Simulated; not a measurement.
```yaml
crystal:
  lattice:
    - [7.92074, -0.00081, 0.00473]
    - [-0.00079, 7.96385, -0.01241]
    - [0.00473, -0.01231, 7.98917]
  atoms:
    - { symbol: Na, position: [0.99146, 0.00215, 0.99133] }
    - { symbol: Na, position: [0.99866, 0.01728, 0.48921] }
    - { symbol: Na, position: [0.99699, 0.51541, 0.99300] }
    - { symbol: Na, position: [0.99946, 0.50160, 0.46987] }
    - { symbol: Na, position: [0.49976, 0.00144, 0.96803] }
    - { symbol: Na, position: [0.49577, 0.00898, 0.49176] }
    - { symbol: K, position: [0.50051, 0.50348, 0.99455] }
    - { symbol: K, position: [0.49786, 0.49843, 0.49445] }
    - { symbol: Nb, position: [0.24763, 0.25451, 0.23659] }
    - { symbol: Ta, position: [0.24610, 0.25489, 0.74186] }
    - { symbol: Nb, position: [0.24978, 0.76375, 0.23926] }
    - { symbol: Nb, position: [0.23901, 0.75521, 0.73692] }
    - { symbol: Ta, position: [0.74725, 0.24804, 0.24220] }
    - { symbol: Ta, position: [0.75410, 0.25564, 0.74379] }
    - { symbol: Ta, position: [0.74913, 0.75538, 0.24220] }
    - { symbol: Nb, position: [0.74606, 0.75535, 0.73696] }
    - { symbol: O, position: [0.27352, 0.21369, 0.00395] }
    - { symbol: O, position: [0.22493, 0.26949, 0.50551] }
    - { symbol: O, position: [0.27607, 0.77787, 0.00685] }
    - { symbol: O, position: [0.22247, 0.71799, 0.50628] }
    - { symbol: O, position: [0.73131, 0.21638, 0.00375] }
    - { symbol: O, position: [0.77862, 0.26743, 0.50420] }
    - { symbol: O, position: [0.73077, 0.77424, 0.00600] }
    - { symbol: O, position: [0.78089, 0.72108, 0.50472] }
    - { symbol: O, position: [0.24379, 0.99495, 0.28972] }
    - { symbol: O, position: [0.26486, 0.99432, 0.72371] }
    - { symbol: O, position: [0.25119, 0.49240, 0.23115] }
    - { symbol: O, position: [0.23750, 0.49451, 0.78116] }
    - { symbol: O, position: [0.76104, 0.99529, 0.28475] }
    - { symbol: O, position: [0.74299, 0.99501, 0.72615] }
    - { symbol: O, position: [0.75295, 0.49399, 0.23372] }
    - { symbol: O, position: [0.76890, 0.49474, 0.77832] }
    - { symbol: O, position: [0.00188, 0.24121, 0.23060] }
    - { symbol: O, position: [0.00214, 0.22379, 0.77992] }
    - { symbol: O, position: [0.00276, 0.74054, 0.22845] }
    - { symbol: O, position: [0.00272, 0.76199, 0.78660] }
    - { symbol: O, position: [0.50176, 0.23590, 0.27597] }
    - { symbol: O, position: [0.50263, 0.25136, 0.73650] }
    - { symbol: O, position: [0.50212, 0.75076, 0.27855] }
    - { symbol: O, position: [0.50392, 0.73691, 0.73639] }
```

Calculation: PBE (plane waves to 420 eV, PAW). Spin–orbit coupling is left out; the runs are not spin-polarised; PBE gaps are too small against experiment. Its k-point mesh 3×3×3, Fermi–Dirac width 0.01 eV.

Give the composition and order of this alloy cell, and its volume, bond lengths and gap.

A 40-atom cell of (K,Na)(Nb,Ta)O3 started in the perovskite structure, site fractions K 0.250, Na 0.750, Nb 0.500, Ta 0.500, short-range order +0.11 among the nearest mixed sites of the first mixed sublattice (0 is random, a negative value favours unlike neighbours), space group P1 at the end.
| Property | Result |
|---|---|
| volume per atom | 12.60 Å³ |
| Na–O bonds (within 1.22 times the sum of covalent radii) | 2.647 Å on average, from 2.448 to 2.829 (43; the cutoff leaves out longer Na–O contacts) |
| Na–Nb distances, not bonds (within 1.22 times the sum of covalent radii) | 3.444 Å on average, from 3.320 to 3.554 (24) |
| Na–Ta distances, not bonds (within 1.22 times the sum of covalent radii) | 3.439 Å on average, from 3.357 to 3.547 (24) |
| K–O bonds (within 1.22 times the sum of covalent radii) | 2.849 Å on average, from 2.652 to 3.125 (24) |
| PBE gap over the mesh and listed points off it | 2.30 eV |
